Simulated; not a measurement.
Consider a 40-atom cell of (Ga,Al)2O3 started in the kappa-alumina structure, site fractions Ga 0.500, Al 0.500, short-range order -0.60 in the first shell of the mixed sites (0 is random, a negative value favours unlike neighbours), space group Pc at the end. Its start:

```yaml
crystal:
  lattice:
    - [5.00264, 0.00000, 0.00000]
    - [0.00000, 8.59070, -0.01726]
    - [0.00000, -0.01855, 9.23294]
  atoms:
    - { symbol: Ga, position: [0.67737, 0.15444, 0.20667] }
    - { symbol: Al, position: [0.32330, 0.84922, 0.70773] }
    - { symbol: Ga, position: [0.82263, 0.65444, 0.70667] }
    - { symbol: Al, position: [0.17670, 0.34922, 0.20773] }
    - { symbol: Al, position: [0.68508, 0.83715, 0.01972] }
    - { symbol: Ga, position: [0.31388, 0.15668, 0.51514] }
    - { symbol: Al, position: [0.81492, 0.33715, 0.51972] }
    - { symbol: Ga, position: [0.18612, 0.65668, 0.01514] }
    - { symbol: Ga, position: [0.17545, 0.03063, 0.00463] }
    - { symbol: Al, position: [0.82275, 0.97066, 0.50703] }
    - { symbol: Ga, position: [0.32455, 0.53063, 0.50463] }
    - { symbol: Al, position: [0.67725, 0.47066, 0.00703] }
    - { symbol: Ga, position: [0.69246, 0.15461, 0.79898] }
    - { symbol: Al, position: [0.30734, 0.85034, 0.29406] }
    - { symbol: Ga, position: [0.80754, 0.65462, 0.29898] }
    - { symbol: Al, position: [0.19266, 0.35034, 0.79406] }
    - { symbol: O, position: [0.97561, 0.50398, 0.13858] }
    - { symbol: O, position: [0.01808, 0.48101, 0.64385] }
    - { symbol: O, position: [0.52439, 0.00398, 0.63858] }
    - { symbol: O, position: [0.48192, 0.98101, 0.14385] }
    - { symbol: O, position: [0.35657, 0.83969, 0.90241] }
    - { symbol: O, position: [0.66270, 0.16152, 0.40994] }
    - { symbol: O, position: [0.14343, 0.33969, 0.40241] }
    - { symbol: O, position: [0.83730, 0.66152, 0.90994] }
    - { symbol: O, position: [0.02561, 0.82629, 0.13553] }
    - { symbol: O, position: [0.96733, 0.17465, 0.63159] }
    - { symbol: O, position: [0.47439, 0.32629, 0.63553] }
    - { symbol: O, position: [0.53267, 0.67465, 0.13159] }
    - { symbol: O, position: [0.47277, 0.67307, 0.64904] }
    - { symbol: O, position: [0.51061, 0.33647, 0.14417] }
    - { symbol: O, position: [0.02723, 0.17307, 0.14904] }
    - { symbol: O, position: [0.98939, 0.83647, 0.64417] }
    - { symbol: O, position: [0.33825, 0.17293, 0.87415] }
    - { symbol: O, position: [0.64317, 0.83699, 0.38277] }
    - { symbol: O, position: [0.16175, 0.67293, 0.37415] }
    - { symbol: O, position: [0.85683, 0.33699, 0.88277] }
    - { symbol: O, position: [0.66199, 0.49513, 0.41653] }
    - { symbol: O, position: [0.35659, 0.49455, 0.90970] }
    - { symbol: O, position: [0.83801, 0.99513, 0.91653] }
    - { symbol: O, position: [0.14341, 0.99455, 0.40970] }
```

All values below come from PBE (plane waves to 420 eV, PAW). No spin–orbit coupling; PBE gaps are too small against experiment. Its k-point mesh 5×3×3, Fermi–Dirac width 0.01 eV.

Problem. Predict the alloy's volume, bond lengths and gap.

Solution. The volume per atom is 9.92 Å³ and the Ga–O bonds is 1.982 Å on average, from 1.833 to 2.281 (42, leaving out a longer sixth contact at some Ga sites). The Al–O bonds is 1.915 Å on average, from 1.767 to 2.243 (42, again without a longer sixth contact at some Al sites). The PBE gap over the mesh and a search of the zone comes out as 3.22 eV.
